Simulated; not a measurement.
Base system: CrAs in the NiAs type structure (space group P6_3/mmc, No. 194; a = 3.5751 Å, c = 5.5202 Å; ferromagnetic; a cell from a computed database, its experimental status unchecked; relaxed with 0.1 eV smearing). Axes: x lies along a and z along c of the hexagonal cell.

All numbers come from PBEsol, without spin-orbit coupling.

Strains are applied to the cell and any free atomic positions relax; under biaxial strain the out-of-plane vector relaxes too.

One change was made to it. Results:

```json
[
 {"quantity": "pressure (mean of the normal stresses, compression positive)", "base": "0.0 GPa", "after": "-0.2 GPa"},
 {"quantity": "shortest interatomic distance", "base": "2.483 Å", "after": "2.468 Å"}
]
```

**Question.** What was done to the base?
A. biaxial strain −0.86 %, plane normal [001], relaxed out of plane
B. tensor shear ε_xy = −3.88 %
C. uniaxial strain ε_yy = −0.78 %
D. uniaxial strain ε_zz = −5.77 %

**Answer.** B, tensor shear ε_xy = −3.88 %. For comparison, the pressure in the other runs: biaxial strain −0.86 %, plane normal [001], relaxed out of plane gives 1.1 GPa; uniaxial strain ε_zz = −5.77 % gives 8.7 GPa; uniaxial strain ε_yy = −0.78 % gives 0.9 GPa.

The magnetic state is the one reached from the starting moments; the real material's order can differ, and small cells can't hold many antiferromagnetic ones. Stability against distortions was not tested.
